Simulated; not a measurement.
# Element substitutions in ZnS

The reference is ZnS in the wurtzite structure (space group P6_3mc, No. 186; a = 3.845 Å, c = 6.306 Å).

Each row replaces one element on all its sites; cell and atoms are relaxed.

Method: PBE (plane waves to 420 eV, PAW, no spin-orbit coupling).

Task: Only one of these keeps the space group of the base. Which?
A) S → Pd
B) S → O
C) S → Ir

Result: B, S → O. Computed: S → Pd: P6_3/mmc (No. 194); S → Ir: P6_3/mmc (No. 194); S → O: P6_3mc (No. 186)

No phonon test of stability was made. As relaxed here, ZnPd and ZnIr are hypothetical phases, not in the database extracts checked. All final runs are without spin polarisation. ZnIr has a high density of states at the Fermi level and may be magnetic at this level.

The program is a first-principles code.
